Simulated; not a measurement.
Band offsets of MgSe less CdS at a (10-10) junction, both in the wurtzite type (MgSe held in this type, which need not be the stable form) on the lattice of CdS, plain interfaces, from a 4/4 superlattice relaxed at PBE. Every level ran on that geometry; hybrids on coarser meshes.

Values marked by level come from PBE (plane waves to 420 eV, PAW); r2SCAN (plane waves to 500 eV, PAW); HSE06 (plane waves to 420 eV, PAW). Geometries and values that name no level are of the first. Scalar-relativistic, without spin–orbit coupling; PBE gaps are too small against experiment. Its k-point mesh 6×4×1, Fermi–Dirac width 0.01 eV. HSE06 ran on meshes of its own (5×3×3, 4×3×1); its edges and gaps are taken over the mesh and over extra points off it, mostly where PBE has its edges.

```json
[
 {"level": "PBE", "valence offset (eV)": "-0.23", "conduction offset (eV)": "–", "alignment": "–"},
 {"level": "r2SCAN", "valence offset (eV)": "-0.25", "conduction offset (eV)": "+1.45", "alignment": "type I"},
 {"level": "HSE06", "valence offset (eV)": "(withheld)", "conduction offset (eV)": "(withheld)", "alignment": "–"}
]
```

Task: Fill in the missing entries.

Result: 
- HSE06, valence offset (eV): -0.19
- HSE06, conduction offset (eV): +1.24

Against the last row, PBE's valence offset differs by -0.04 eV (PBE less that row).
